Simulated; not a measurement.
We look at the formation energy of NaC24 (P6/mmm) from the elements. Reaction: Na (bcc) + 24 C (graphite) → NaC24 (P6/mmm). A negative value means that the right-hand side lies lower. The value is per atom of the solid.

NaC24 (P6/mmm), 25 atoms in the cell; this is a structure built by hand that this text hasn't matched to a measured one, k-point mesh 7×5×5 on the run's own vectors.
```
NaC24
1.0
    0.00000     0.00000     4.37758
    8.56658     0.00000     0.00000
   -4.28329     7.41887     0.00000
C Na
24 1
Direct
  0.00000   0.16797   0.16797
  0.00000   0.16797   0.00000
  0.00000   0.50045   0.33367
  0.00000   0.50045   0.16678
  0.00000   0.66570   0.66570
  0.00000   0.66633   0.49955
  0.00000   0.66633   0.16678
  0.00000   0.66570   0.00000
  0.00000   0.83322   0.49955
  0.00000   0.83322   0.33367
  0.00000   0.00000   0.83203
  0.00000   0.00000   0.66570
  0.00000   0.00000   0.33430
  0.00000   0.00000   0.16797
  0.00000   0.16678   0.66633
  0.00000   0.16678   0.50045
  0.00000   0.33430   0.00000
  0.00000   0.33367   0.83322
  0.00000   0.33367   0.50045
  0.00000   0.33430   0.33430
  0.00000   0.49955   0.83322
  0.00000   0.49955   0.66633
  0.00000   0.83203   0.00000
  0.00000   0.83203   0.83203
  0.50000   0.00000   0.00000
```

Na (bcc, Im-3m), 1 atom in the cell, k-point mesh 20×20×20 on the run's own vectors. Conventional cell: a = b = c = 4.084 Å, α = β = γ = 90.00°.

C (graphite, P6₃/mmc), 4 atoms in the cell, k-point mesh 18×18×6 on the run's own vectors. Conventional cell: a = b = 2.4650 Å, c = 6.7411 Å, α = β = 90.00°, γ = 120.00°.

Plane-wave PAW calculations with the program, its PAW set soft_1, cutoff 420 eV, 500 eV for r2SCAN. The structures are at rest with PBE+D3(BJ); other levels are single points on them. Neutral cells; Fermi-Dirac smearing of at most 0.10 eV in the solids, energies taken to zero width. The lattices are those relaxed with PBE+D3(BJ), so at other levels the solids can be strained, which adds to the spread. Larger cells are relaxed from a start prepared with the learned potential CHGNet, on a coarser mesh till forces fall under 0.03 eV/Å, which some starts already meet. A dispersion term (D3(BJ), or D4 for r2SCAN) was computed beside these levels and is taken off wherever the name lacks it. Space groups of crystals are read within 0.01 Å. Static lattices, no vibrational contributions. No structure search was made; lower ones may exist.

Task: What value does r2SCAN+D4 give?

Result: 0.02 eV/atom, for Na (bcc) + 24 C (graphite) → NaC24 (P6/mmm).

Task: List the value at the remaining levels and say how far they part.

Result: 
| Level | value (eV/atom) | less r2SCAN+D4 |
|---|---|---|
| PBE+D3(BJ) | 0.02 | 0.00 |
| r2SCAN | 0.00 | -0.02 |

PBE+D3(BJ) and r2SCAN+D4 agree to the digits shown. Leaving out D4 lowers the value by 0.02 eV/atom, as much as the formation energy itself: the dispersion term favours the separate elements here. With one Na among 25 atoms, small values per atom are far larger per Na.
